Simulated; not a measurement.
What isotropic strain +4.80 % does to FeS2

The parent structure is FeS$_{2}$ (space group Pnnm, No. 58; a = 4.431 Å, b = 5.401 Å, c = 3.379 Å; non-magnetic).

Perturbation: the cell is scaled by 1.0480 in all directions, atoms relaxed at fixed cell.

Method: r2SCAN/PAW, without spin-orbit coupling. k-mesh 8×6×10 (Γ-centred); smearing 0.05 eV (Fermi–Dirac).

The volume per atom increases by 2.035 Å³, from 13.48 Å³ to 15.51 Å³ and the space group is still Pnnm (No. 58). The shortest interatomic distance rises by 8.71 pm to 230.4 pm and the energy rises by 114 meV/atom. The pressure (mean of the normal stresses, compression positive) goes from zero to -15.67 GPa and the band gap falls by 0.21 eV, from 1.35 eV to 1.14 eV. The smallest direct gap decreases by 0.21 eV, from 1.66 eV to 1.45 eV and the width of the top valence band falls by 0.31 eV to 0.59 eV.

Final structure:

```yaml
crystal:
  lattice:
    - [4.64356, 0.00000, 0.00000]
    - [0.00000, 5.65977, 0.00000]
    - [0.00000, 0.00000, 3.54148]
  atoms:
    - { symbol: Fe, position: [0.00000, 0.00000, 0.00000] }
    - { symbol: Fe, position: [0.50000, 0.50000, 0.50000] }
    - { symbol: S, position: [0.20039, 0.38007, 0.00000] }
    - { symbol: S, position: [0.70039, 0.11993, 0.50000] }
    - { symbol: S, position: [0.29961, 0.88007, 0.50000] }
    - { symbol: S, position: [0.79961, 0.61993, 0.00000] }
```

Whether these cells are dynamically stable was not tested. Starting moments died away, wholly or in part, for the base; another magnetic solution may exist. All final runs are without spin polarisation.
